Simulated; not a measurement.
An input (PBE, PAW, 420 eV (no spin-orbit coupling)):

Input:
```yaml
crystal:
  lattice:
    - [3.3962350052, 0, 0]
    - [0, 3.3962350052, 0]
    - [1.6981175026, -1.6981175026, 2.3308684262]
  atoms:
    - { symbol: Zr, position: [0, 0, 0] }
    - { symbol: C, position: [0.5, 0.5, 0] }
basis: { ecutwfc: 420, ecutrho_ratio: 4, xc_grid: 2, fft_grid_basis: typed }
kpoints: { mp_grid: { grid: [21, 21, 21] } }
hamiltonian:
  xc: pbe
  dispersion: none
  pseudopotentials: { kind: paw }
scf: { occupations: { method: fermi_dirac, width: 0.1 } }
relax: { f_tol: 0.005, max_steps: 50, cell: { stress_tol: 0.01, fix: [a, b, gamma] } }
output: { forces: true, stress: true }
checkpoint: { write: state.ck, write_every: 1000 }
```

Which symmetry and how many k-points will the program report, and about how many plane waves at Γ?

Space group I4/mmm (ITA 139) with 16 operations, k-points 726 of 9261, and 535 plane waves at Γ.

And the final pressure?

-6.12 GPa (compression positive).

The cells carry an imposed strain or load. Whether these cells are dynamically stable was not tested. All final runs are without spin polarisation. The cell was made from ZrC in the rock salt structure (space group Fm-3m, No. 225) by this change: biaxial strain +2.00 %, plane normal [001], relaxed out of plane.
